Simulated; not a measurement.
Structures of equal composition on the (111)B surface of zinc-blende GaAs (As plane on top): 2x2 As adatom at H3; 2x2 As adatom at T1; 2x2 As adatom at T4. The slabs share one bottom face, and each structure is named by its start. These are constructed structures in small cells; real faces may alloy, dewet or reconstruct in larger ones, and not all known structures of the face are among them. Slabs of about 14 Å with all that they carry, Fermi-Dirac smearing of 0.025 eV. Bottom of the slabs: H caps on 3 of the 4 Ga sites of each 2x2 cell, the fourth left bare. Relaxed from the named starts with such symmetry as they have, on meshes of like density; energies extrapolated to zero smearing; no spin-orbit coupling, no U. Spin-polarised runs, if any, are marked in brackets, and their order is one that fits the cell; the others ran without spin. Where a second, spin-polarised start was run, the lower counts.

Host crystal: zinc-blende GaAs, with a band gap (PBE, scalar-relativistic without spin-orbit coupling).

These are PBE (plane waves to 420 eV, PAW) values and carry that method's errors.

Task: Order them by energy per 1x1 cell (lowest first) at the level PBE.

Result: 2x2 As adatom at T4 (0.000 eV, gap 0.30 eV on the mesh), 2x2 As adatom at H3 (0.015 eV, no gap over 0.04 eV on the mesh), 2x2 As adatom at T1 (0.403 eV [spin, 0.5 μB a cell], no gap over 0.04 eV on the mesh)
